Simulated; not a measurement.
Troubleshooting the program: a failed run on Mg₆VCd (P1, 8 atoms in the cell). The aim is a self-consistent single point with DFT, PBEsol, plane waves, PAW files made with PBE.

Cell that was meant: a = 5.0166 Å, b = 6.2669 Å, c = 6.2669 Å, α = 60.08°, β = 90.00°, γ = 90.00°.

Part of the input:

Input:
```yaml
# Mg7VCd
crystal:
  lattice:
    - [5.016600, 0.000000, 0.000000]
[...]
    - { symbol: Mg, position: [0.489584, 0.154954, 0.173711] }
    - { symbol: V, position: [0.014384, 0.851740, 0.804825], spin: 2.0 }
    - { symbol: Cd, position: [0.516699, 0.671748, 0.676001] }
    - { symbol: Mg, position: [-0.003605, 0.341968, 0.847877] }
basis:
  ecutwfc: 30.9 Ry
kpoints:
```

Output, abridged:

```
SCF iter   1: F=—  HF=1333.539711 eV  |F-HF|=—  |Δ(HF+E_count)|=         —  Δρ=1.05e-1 (↑1.05e-1 ↓1.05e-1)  dr2=2.14e1  dr2_m=6.28e-2  M=2.325 μB ∫|m|=2.744 μB  β_m=0.30  ethr=3.10e-3  ⟨swp⟩=20.3  Hψ=24374  notcnv=0  defer=2
Mixer restart at iter 1: flushing history
all-band conjugate gradients solve this SCF's bands
preconditioner: auto → Kerker (q_TF=auto, 2.508 Å⁻¹)
   [... lines left out ...]
SCF iter  18: F=—  HF=1340.992438 eV  |F-HF|=—  |Δ(HF+E_count)|=   1.68e-7  S|Δr|=    0.00e0  Δρ=7.16e-6 (↑7.16e-6 ↓2.82e-6)  dr2=6.52e-8  dr2_m=2.81e-8  M=2.759 μB ∫|m|=4.156 μB  β_m=0.90  ethr=9.71e-11  ⟨swp⟩=23.0  Hψ=19613  notcnv=0
SCF iter  19: F=1340.992438 eV  HF=1340.992438 eV  |F-HF|=4.03e-9  |Δ(HF+E_count)|=   3.59e-8  S|Δr|=    0.00e0  Δρ=2.92e-6 (↑2.24e-6 ↓2.92e-6)  dr2=1.06e-8  dr2_m=7.76e-9  M=2.759 μB ∫|m|=4.156 μB  ethr=6.33e-11  ⟨swp⟩=6.8  Hψ=11709  notcnv=0
Error: refused after 19 iterations: one_centre_occupation = 3.07e0 (threshold 2.00e0); read on the Mg atom at site 8 (counted from 0), in its partial waves of l = 2. The loop had accepted its state. The figure is how many electrons the atom's PAW partial-wave expansion lays in one spin orbital inside its sphere. Of a state that the partial waves describe, at an atom whose sphere does not reach far into another's, it is at most what a level can hold: about one, and more with the corrected tetrahedra; the threshold leaves room over one. Most likely the run has filled a ghost state, a level that the dataset's projectors bind and the atom lacks (a dataset that is sound under one [...]
```

**Question.** Find the mistake and give the fix.

**Answer.** The fault is one atom entered twice. Two nuclei at or near one point give a huge ion-ion repulsion and overlapping cores, and the electron count is too high as well. To fix it, remove the duplicate atom. The run ended without a result after 19 iterations.

An input that runs soundly differs in these lines (not the only fix; some lines may just follow from the change or write a value another way):
```diff
-# Mg7VCd
+# Mg6VCd
-    - { symbol: Mg, position: [-0.003605, 0.341968, 0.847877] }
```

With that input, the run converged in 14 iterations: free energy E − TS (on the zero of these files) -22540.2737 eV; Fermi level (on the code's own zero) 7.61 eV; pressure -1.04 GPa; largest force (vector length) 0.676 eV/Å; size of the cell's spin moment 2.82 μB (DFT, PBEsol, plane waves, PAW files made with PBE).

On the sound input: the starting cell comes from a database of computed structures (which also holds hypothetical and non-ambient phases and stackings), without a prior relaxation at this level. Its atoms were displaced at random from the sites of space group no. 38. With one magnetic atom in the cell only a parallel order is possible. The program's pressure includes its estimate of the finite-basis (Pulay) stress. Without a gap this mesh is coarse (it stands for a supercell whose shortest vector is 19 Å).
